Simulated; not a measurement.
The starting structures come from a database of crystals and need not be the phases stable at ambient conditions.

Evanescent states of CsGeCl₃ (R3m, not sure to be the ambient phase, 5 atoms a cell, 32.6 Å³ an atom) along the normal of (100) in hexagonal axes

These are r2SCAN (plane waves, PAW) values and carry that method's errors.

No gap correction and no spin-orbit coupling.

Energies count from the valence-band top; κ is the least over a 4×4 mesh across the current.

| E (eV) | κ (1/Å) | where |
|---|---|---|
| 0.07 | 0.071 | off Γ |
| 0.20 | 0.118 | off Γ |
| 0.33 | 0.146 | off Γ |
| 0.46 | 0.166 | off Γ |
| 0.58 | (withheld) | off Γ |
| 0.71 | (withheld) | off Γ |
| 0.84 | (withheld) | off Γ |
| 0.97 | (withheld) | off Γ |
| 1.10 | (withheld) | off Γ |
| 1.24 | (withheld) | off Γ |
| 1.36 | (withheld) | off Γ |
| 1.50 | (withheld) | off Γ |
| 1.62 | (withheld) | off Γ |
| 1.75 | (withheld) | off Γ |
| 1.89 | (withheld) | off Γ |
| 2.02 | 0.154 | off Γ |
| 2.15 | 0.137 | off Γ |
| 2.27 | 0.117 | off Γ |
| 2.40 | 0.019 | off Γ |

Q: What belongs in the gaps?

A: 
- 0.58, κ (1/Å): 0.181
- 0.71, κ (1/Å): 0.191
- 0.84, κ (1/Å): 0.198
- 0.97, κ (1/Å): 0.202
- 1.10, κ (1/Å): 0.204
- 1.24, κ (1/Å): 0.203
- 1.36, κ (1/Å): 0.201
- 1.50, κ (1/Å): 0.196
- 1.62, κ (1/Å): 0.189
- 1.75, κ (1/Å): 0.180
- 1.89, κ (1/Å): 0.169
